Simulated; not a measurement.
The structure below was relaxed with Kohn–Sham DFT with the PBEsol functional, run with PAW and 420 eV plane waves, without spin-orbit coupling.

Space group P6₃/mmc (No. 194); a = b = 2.512 Å, c = 4.144 Å, α = β = 90.00°, γ = 120.00°

```csv
atom,site,symmetry,x,y,z
Cu,2d,-6m2,0.6667,0.3333,0.2500
```

Task: Write out a cell with all atoms.

Result: 
```
Cu
1.0
    2.51156     0.00000     0.00000
   -1.25578     2.17508     0.00000
    0.00000     0.00000     4.14435
Cu
2
Direct
  0.33333   0.66667   0.75000
  0.66667   0.33333   0.25000
```
This is the conventional cell.

This is a hypothetical hcp form of copper, made by putting Cu in place of Cd in hcp cadmium and relaxing; copper's stable form is fcc. No spin polarisation for Cu.
